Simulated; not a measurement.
A structure of (BaO)1/(KF)5 rock salt (001) superlattice on KF off equilibrium:

```xyz
12
Lattice="3.8325 0.0000 0.0000 0.0000 3.8325 0.0000 0.0000 0.0000 16.4215" Properties=species:S:1:pos:R:3 pbc="T T T"
Ba     0.0000     0.0000     0.0000
O      1.9163     1.9163     0.0000
K      1.9163     1.9163     2.7908
F      0.0000     0.0000     2.7908
K      0.0000     0.0000     5.5008
F      1.9163     1.9163     5.5008
K      1.9163     1.9163     8.2108
F      0.0000     0.0000     8.2108
K      0.0000     0.0000    10.9208
F      1.9163     1.9163    10.9208
K      1.9163     1.9163    13.6308
F      0.0000     0.0000    13.6308
```

Calculation: PBE (plane waves to 420 eV, PAW). Spin–orbit coupling is left out. Its k-point mesh 6×6×2, Fermi–Dirac width 0.01 eV.

Question: What forces act on the atoms (eV/Å, in the order given), and what is the pressure?

Answer: 
```json
[
 {"atom": "Ba1", "Fx": "0.000", "Fy": "0.000", "Fz": "0.000"},
 {"atom": "O2", "Fx": "0.000", "Fy": "0.000", "Fz": "0.000"},
 {"atom": "K3", "Fx": "0.000", "Fy": "0.000", "Fz": "0.037"},
 {"atom": "F4", "Fx": "0.000", "Fy": "0.000", "Fz": "-0.054"},
 {"atom": "K5", "Fx": "0.000", "Fy": "0.000", "Fz": "0.011"},
 {"atom": "F6", "Fx": "0.000", "Fy": "0.000", "Fz": "0.026"},
 {"atom": "K7", "Fx": "0.000", "Fy": "0.000", "Fz": "0.000"},
 {"atom": "F8", "Fx": "0.000", "Fy": "0.000", "Fz": "0.000"},
 {"atom": "K9", "Fx": "0.000", "Fy": "0.000", "Fz": "-0.011"},
 {"atom": "F10", "Fx": "0.000", "Fy": "0.000", "Fz": "-0.026"},
 {"atom": "K11", "Fx": "0.000", "Fy": "0.000", "Fz": "-0.037"},
 {"atom": "F12", "Fx": "0.000", "Fy": "0.000", "Fz": "0.054"}
]
```

Pressure: 0.29 GPa.
